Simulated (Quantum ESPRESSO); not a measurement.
**Quantum ESPRESSO run on Li₂SiSnS₄ (I-42m, 8 atoms in the cell): self-consistent single point**

Method: PBEsol, GBRV 1.5 ultrasoft (PBESOL) pseudopotentials (plane waves; Quantum ESPRESSO 7.5).

Input:

```fortran
&control
    calculation = 'scf'
    prefix = 'li2sisns4'
    outdir = './tmp'
    pseudo_dir = './'
    tprnfor = .true.
    tstress = .true.
/
&system
    ibrav = 0
    nat = 8
    ntyp = 4
    ecutwfc = 40
    ecutrho = 200
    occupations = 'fixed'
    nbnd = 28
/
&electrons
    conv_thr = 1e-10
    mixing_beta = 0.3
/
ATOMIC_SPECIES
Li     6.9400  li_pbesol_v1.4.uspp.F.UPF
Si    28.0850  si_pbesol_v1.uspp.F.UPF
Sn   118.7100  sn_pbesol_v1.4.uspp.F.UPF
S     32.0600  s_pbesol_v1.4.uspp.F.UPF
ATOMIC_POSITIONS crystal
Li    0.250000000    0.750000000    0.500000000
Li    0.750000000    0.250000000    0.500000000
Si    0.500000000    0.500000000    0.000000000
Sn    0.000000000    0.000000000    0.000000000
S     0.466310000    0.466310000    0.616020000
S     0.533690000    0.149710000    0.000000000
S     0.850290000    0.850290000    0.383980000
S     0.149710000    0.533690000    0.000000000
K_POINTS automatic
7 7 7  1 1 1
CELL_PARAMETERS angstrom
  -3.235235000     3.235235000     3.864420000
   3.235235000    -3.235235000     3.864420000
   3.235235000     3.235235000    -3.864420000
```

Output (repeated stretches shortened):

```
     Message from routine setup:
     using ibrav=0 with symmetry is DISCOURAGED, use correct ibrav instead
     G-vector sticks info
     --------------------
     sticks:   dense  smooth     PW     G-vecs:    dense   smooth      PW
     Sum        2007    1611    507                52137    37425    6773

     bravais-lattice index     =            0
     lattice parameter (alat)  =      11.3174  a.u.
     unit-cell volume          =    1091.8239 (a.u.)^3
     number of atoms/cell      =            8
     number of atomic types    =            4
     number of electrons       =        48.00
     number of Kohn-Sham states=           28
     kinetic-energy cutoff     =      40.0000  Ry
     charge density cutoff     =     200.0000  Ry
     scf convergence threshold =      1.0E-10
     mixing beta               =       0.3000
     number of iterations used =            8  plain     mixing
     Exchange-correlation= SLA  PW   PSX  PSC
                           (   1   4  10   8   0   0   0)

     crystal axes: (cart. coord. in units of alat)
               a(1) = (  -0.540203   0.540203   0.645261 )
               a(2) = (   0.540203  -0.540203   0.645261 )
               a(3) = (   0.540203   0.540203  -0.645261 )

     reciprocal axes: (cart. coord. in units 2 pi/alat)
               b(1) = (  0.000000  0.925578  0.774880 )
               b(2) = (  0.925578  0.000000  0.774880 )
               b(3) = (  0.925578  0.925578  0.000000 )

     ./li_pbesol_v1.4.uspp.F.UPF
     Pseudo is Ultrasoft, Zval =  3.0
     Using radial grid of  751 points,  5 beta functions with:
     Q(r) pseudized with 10 coefficients,  rinner =    1.150   1.150   1.150

     ./si_pbesol_v1.uspp.F.UPF
     Pseudo is Ultrasoft + core correction, Zval =  4.0
     Using radial grid of  899 points,  6 beta functions with:
     Q(r) pseudized with  8 coefficients,  rinner =    0.900   0.900   0.900
                                                       0.900   0.900

     ./sn_pbesol_v1.4.uspp.F.UPF
     Pseudo is Ultrasoft + core correction, Zval = 14.0
     Using radial grid of  891 points,  6 beta functions with:
     Q(r) pseudized with  8 coefficients,  rinner =    1.350   1.350   1.350
                                                       1.350   1.350

     ./s_pbesol_v1.4.uspp.F.UPF
     Pseudo is Ultrasoft + core correction, Zval =  6.0
     Using radial grid of  907 points,  6 beta functions with:
     Q(r) pseudized with  8 coefficients,  rinner =    1.300   1.300   1.300
                                                       1.300   1.300

     atomic species   valence    mass     pseudopotential
     Li                3.00     6.94000     Li( 1.00)
     Si                4.00    28.08500     Si( 1.00)
     Sn               14.00   118.71000     Sn( 1.00)
     S                 6.00    32.06000     S ( 1.00)

      8 Sym. Ops. (no inversion) found

   Cartesian axes

     site n.     atom                  positions (alat units)
         1        Li     tau(   1) = (   0.5402029   0.0000000   0.3226305  )
         2        Li     tau(   2) = (   0.0000000   0.5402029   0.3226305  )
         3        Si     tau(   3) = (   0.0000000   0.0000000   0.6452610  )
         4        Sn     tau(   4) = (   0.0000000   0.0000000   0.0000000  )
         5        S      tau(   5) = (   0.3327758   0.3327758   0.2042896  )
         6        S      tau(   6) = (  -0.2074271   0.2074271   0.4409713  )
         7        S      tau(   7) = (   0.2074271   0.2074271   0.8495506  )
         8        S      tau(   8) = (   0.2074271  -0.2074271   0.4409713  )

     number of k points=    40
                       cart. coord. in units 2pi/alat
        k(    1) = (   0.1322255   0.1322255   0.1106972), wk =   0.0466472
        k(    2) = (   0.2644509   0.2644509   0.1106972), wk =   0.0466472
        k(    3) = (   0.3966764   0.3966764   0.1106972), wk =   0.0466472
   [... 37 lines left out ...]

     Dense  grid:    52137 G-vectors     FFT dimensions: (  54,  54,  54)

     Smooth grid:    37425 G-vectors     FFT dimensions: (  45,  45,  45)

     Initial potential from superposition of free atoms

     starting charge      46.0976, renormalised to      48.0000

     Self-consistent Calculation

     iteration #  1     ecut=    40.00 Ry     beta= 0.30
     Davidson diagonalization with overlap
     ethr =  1.00E-02,  avg # of iterations =  3.1

     total energy              =    -293.72919429 Ry
     estimated scf accuracy    <       0.66179710 Ry

     iteration #  2     ecut=    40.00 Ry     beta= 0.30
     Davidson diagonalization with overlap
     ethr =  1.38E-03,  avg # of iterations =  2.0

     total energy              =    -293.74399398 Ry
     estimated scf accuracy    <       0.13923150 Ry

     iteration #  3     ecut=    40.00 Ry     beta= 0.30
     Davidson diagonalization with overlap
     ethr =  2.90E-04,  avg # of iterations =  5.2

     total energy              =    -293.78553413 Ry
     estimated scf accuracy    <       0.01746238 Ry

   [... 11 blocks of this kind left out ...]

     iteration # 15     ecut=    40.00 Ry     beta= 0.30
     Davidson diagonalization with overlap
     ethr =  1.96E-12,  avg # of iterations =  3.1

     total energy              =    -293.78767009 Ry
     estimated scf accuracy    <          1.0E-09 Ry

     iteration # 16     ecut=    40.00 Ry     beta= 0.30
     Davidson diagonalization with overlap
     ethr =  1.96E-12,  avg # of iterations =  2.0

     End of self-consistent calculation

          k = 0.1322 0.1322 0.1107 (  4693 PWs)   bands (ev):

   -39.2856 -39.2852 -16.1656 -16.1613 -16.1593 -16.1590 -16.1573  -8.6508
    -6.8634  -6.7898  -6.6269  -2.2604  -0.2178   0.3854   0.4903   0.9038
     1.9905   2.3783   2.7152   3.2459   3.3873   3.6805   3.8645   3.8787
     7.7662   8.5561   9.0172   9.4058

          k = 0.2645 0.2645 0.1107 (  4667 PWs)   bands (ev):

   -39.2855 -39.2852 -16.1655 -16.1612 -16.1593 -16.1585 -16.1574  -8.5171
    -6.9884  -6.7915  -6.7602  -2.1394  -0.7632   0.4417   0.6645   1.4365
     1.9845   2.5628   2.9286   3.2231   3.3266   3.6628   3.9885   4.0867
     7.2800   8.2437   8.6971   8.9729

   [... 38 blocks of this kind left out ...]

     highest occupied, lowest unoccupied level (ev):     4.8770    6.6978

!    total energy              =    -293.78767009 Ry
     estimated scf accuracy    <          4.0E-11 Ry

     The total energy is the sum of the following terms:
     one-electron contribution =     -93.03067403 Ry
     hartree contribution      =      66.07298641 Ry
     xc contribution           =     -86.94325364 Ry
     ewald contribution        =    -179.88672883 Ry

     convergence has been achieved in  16 iterations

     Forces acting on atoms (cartesian axes, Ry/au):

     atom    1 type  1   force =     0.00000000    0.00000000    0.00000000
     atom    2 type  1   force =     0.00000000    0.00000000    0.00000000
     atom    3 type  2   force =    -0.00000000   -0.00000000    0.00000000
     atom    4 type  3   force =     0.00000000    0.00000000    0.00000000
     atom    5 type  4   force =     0.00024680    0.00024680    0.00198815
     atom    6 type  4   force =     0.00024680   -0.00024680   -0.00198815
     atom    7 type  4   force =    -0.00024680   -0.00024680    0.00198815
     atom    8 type  4   force =    -0.00024680    0.00024680   -0.00198815

     Total force =     0.004037     Total SCF correction =     0.000011

          total   stress  (Ry/bohr**3)                   (kbar)     P=      -20.64
  -0.00013592   0.00000000   0.00000000          -19.99        0.00        0.00
   0.00000000  -0.00013592   0.00000000            0.00      -19.99        0.00
  -0.00000000   0.00000000  -0.00014918           -0.00        0.00      -21.94

   JOB DONE.
```

The run converged in 16 iterations.

The starting cell comes from a database of computed structures (which also holds hypothetical and non-ambient phases and stackings), without a prior relaxation at this level. The shifted mesh does not hold Γ, so a gap read on it misses any band edge there.

Cost on one core of a shared machine: roughly 2 min.
